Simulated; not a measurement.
Start of a relaxation of In(As,Sb) alloy cell In4As3Sb (zinc blende start), prepared with a machine-learned potential:

```
CELL_PARAMETERS angstrom
      0.00000     6.30175     6.30175
      6.30176     0.00032     6.30143
      6.30176     6.30143     0.00032
ATOMIC_POSITIONS crystal
  In 0.99164 0.99299 0.99299
  In 0.98475 0.01525 0.51525
  In 0.98475 0.51525 0.01525
  In 0.99164 0.49299 0.49299
  In 0.52239 0.99299 0.99299
  In 0.50072 0.99928 0.49928
  In 0.50072 0.49928 0.99928
  In 0.52238 0.49299 0.49299
  Sb 0.12802 0.12198 0.12198
  As 0.12968 0.12526 0.62526
  As 0.12968 0.62526 0.12526
  Sb 0.12802 0.62198 0.62198
  As 0.62301 0.12699 0.12699
  As 0.61980 0.12526 0.62526
  As 0.61980 0.62526 0.12526
  As 0.62301 0.62699 0.62699
```

All values below come from PBE (plane waves to 420 eV, PAW). No spin–orbit coupling. Its k-point mesh 4×4×4, Fermi–Dirac width 0.01 eV.

Held fixed: nothing of the cell; free forces relaxed under 0.03 eV/Å.

**Question.** What does it relax into, and how much energy is released?

**Answer.** The energy falls by 0.158 eV, and the end has space group Amm2, which the start had and the run cannot lower.

```
CELL_PARAMETERS angstrom
      0.00000     6.30762     6.30762
      6.30695     0.00646     6.30115
      6.30695     6.30115     0.00646
ATOMIC_POSITIONS crystal
  In 0.99511 0.99610 0.99610
  In 0.99046 0.00954 0.50954
  In 0.99046 0.50954 0.00954
  In 0.99511 0.49610 0.49610
  In 0.51270 0.99610 0.99610
  In 0.50104 0.99896 0.49896
  In 0.50104 0.49896 0.99896
  In 0.51270 0.49610 0.49610
  Sb 0.12537 0.12463 0.12463
  As 0.12593 0.12502 0.62502
  As 0.12593 0.62502 0.12502
  Sb 0.12537 0.62463 0.62463
  As 0.62536 0.12464 0.12464
  As 0.62403 0.12502 0.62502
  As 0.62403 0.62502 0.12502
  As 0.62536 0.62464 0.62464
```
